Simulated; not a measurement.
# SiS2: response to strain

The reference is SiS$_{2}$ (space group Ibam, No. 72; made of chains).

```xyz
6
Lattice="-3.0093 4.6978 2.7724 3.0093 -4.6978 2.7724 3.0093 4.6978 -2.7724" Properties=species:S:1:pos:R:3 pbc="T T T"
S      1.8381     3.5651     2.7724
S      1.1711    -1.1327     2.7724
S      1.8381     5.8304     0.0000
S      1.1711     1.1327     0.0000
Si     0.0000     0.0000     4.1586
Si     0.0000     0.0000     1.3862
```

Cartesian axes are those of the cell as printed.

Strains are applied to the cell and any free atomic positions relax.

Calculations: Kohn–Sham DFT with the PBEsol functional, run with PAW and 420 eV plane waves, no spin-orbit coupling.

Candidates:
(a) isotropic strain −2.34 %
(b) isotropic strain +1.51 %
(c) uniaxial strain ε_yy = +0.32 %

Notes on the quantities. energy relative to the base: free energy F.

**Question.** Order them by energy relative to the base, highest first.

**Answer.** (a) isotropic strain −2.34 % (+6.6 meV/atom), (b) isotropic strain +1.51 % (+2.5 meV/atom), (c) uniaxial strain ε_yy = +0.32 % (0.0 meV/atom)

No phonon test of stability was made. No dispersion term is included in the PBEsol runs.
